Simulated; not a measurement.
Band offset of CdSe/CdTe (001) on CdSe by the potential line-up, from a (001) superlattice of 6 double layers of CdSe and 4 of CdTe (both in the zinc blende type), in-plane lattice that of CdSe; the cell holds Cd10Se6Te4 (CdSe held in this type, which need not be the stable form). Offsets are the edge of CdTe less that of CdSe.

Methods: PBE (plane waves to 420 eV, PAW); HSE06 (plane waves to 420 eV, PAW); HSE06 with spin-orbit coupling (plane waves to 420 eV, PAW). Geometries and values that name no level are of the first. Values not marked SOC have no spin–orbit coupling. Its k-point mesh 6×6×1, Fermi–Dirac width 0.01 eV. HSE06 ran on meshes of its own (4×4×1, 5×5×3, 4×4×3); its edges and gaps are taken over the mesh and over extra points off it, mostly where PBE has its edges.

| quantity (eV) | CdSe | CdTe |
|---|---|---|
| valence edge over the bulk's mean potential (HSE06) | -0.226 | -0.108 |
| conduction edge over the same (HSE06) | 1.184 | 1.203 |

In the superlattice the mean electrostatic potential energy in CdTe lies +0.667 eV against that in CdSe (PBE).

### Question
Work out the offsets and the type of alignment.

### Answer
Valence: -0.108 − (-0.226) + (+0.667) = +0.79 eV. Conduction: 1.203 − (1.184) + (+0.667) = +0.69 eV. The junction is type II (staggered).
